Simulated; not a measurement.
Zinc-blende GaN under stress (Imm2): band-edge transport data

```xyz
2
Lattice="0.0491 2.3084 2.1819 2.3084 0.0491 2.1819 2.3575 2.3575 0.0000" Properties=species:S:1:pos:R:3 pbc="T T T"
Ga     0.0000     0.0000     0.0134
N      1.1787     1.1787     1.0776
```

Method: PBE with spin-orbit coupling, rigid bands (plane waves, PAW). Condition of this run: uniaxial stress along [110] of -12 GPa (compression positive) (the target of the relaxation). How the cell was made: cell and atoms relaxed with PBEsol, then loaded as said.

band gap: 1.43 eV
electron conductivity mass (300 K, dilute): 0.161 (x), 0.161 (y), 0.147 (z) mₑ
hole conductivity mass (300 K, dilute): 0.91 (x), 0.91 (y), 0.50 (z) mₑ
effective density of states N_c (300 K): 1.5e18 cm⁻³
effective density of states N_v (300 K): 1.8e19 cm⁻³
density-of-states mass, electrons: 0.156 mₑ
density-of-states mass, holes: 0.79 mₑ
Seebeck coefficient, n-type 1e19 cm⁻³, 300 K: -93 μV/K
best n-type power factor at 300 K for τ = 10 fs (best axis; densities from 1e16 to 1e21 cm⁻³ tried, whether or not they can be reached): 1.56 μW/(cm·K²) at 3e18 cm⁻³
Seebeck coefficient, p-type 1e19 cm⁻³, 300 K: 311 μV/K

Rigid bands; masses and Seebeck coefficients take one relaxation time τ for all states and one kind of carrier; polarons and phonon drag are left out. Geometry: cell and atoms relaxed with PBEsol.

The crystal is zinc-blende GaN (space group No. 216 without load), whose symmetry the stress along [110] lowers to Imm2. Zinc blende is a metastable form of GaN; the one stable at room temperature and pressure is wurtzite (space group No. 186).
